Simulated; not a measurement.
# OH on monolayer 1H MoS2, one in a 3x3 cell, started at the site 'hollow S-S-S'

Computed with PBE (plane waves to 420 eV, PAW).

Model: 29-atom slab, 2x2x1 mesh, Fermi-Dirac 0.01 eV, dipole correction, 1 atoms held, the rest relaxed; no symmetry held; spin-polarised, ending with about 1.0 μB a cell; orders that need a larger cell were not tried, no spin-orbit, no U, no dispersion correction. At the end it is bonded to S. In PBE it is, or lies within 0.03 eV of, the lowest of the starts that converged.

```
Quantity                                                                                                                        Value
--------------------------------------------------------------------------------------  ---------------------------------------------
adsorption energy against H2O(g) − ½ H2(g)                                                                                    2.48 eV
change of the step from the bottom to the top vacuum level, against the clean slab                                           -0.10 eV
energy released by relaxation                                                                                                 3.05 eV
height of the binding atom over the mean of the host atoms within 0.3 Å of the top one                                        1.763 Å
magnetic moment of the cell                                                                                                   1.00 μB
nearest host atoms of the binding atom                                                          S at 1.86 Å, S at 3.12 Å, S at 3.37 Å
largest move of a host atom                                                                                                    0.03 Å
note                                                                                    the adsorbate left its starting site by 1.3 Å
cost                                                                                           about 30 core-minutes (a rough figure)
```

A negative adsorption energy means that the adsorbate is more stable on the surface than in its reference.
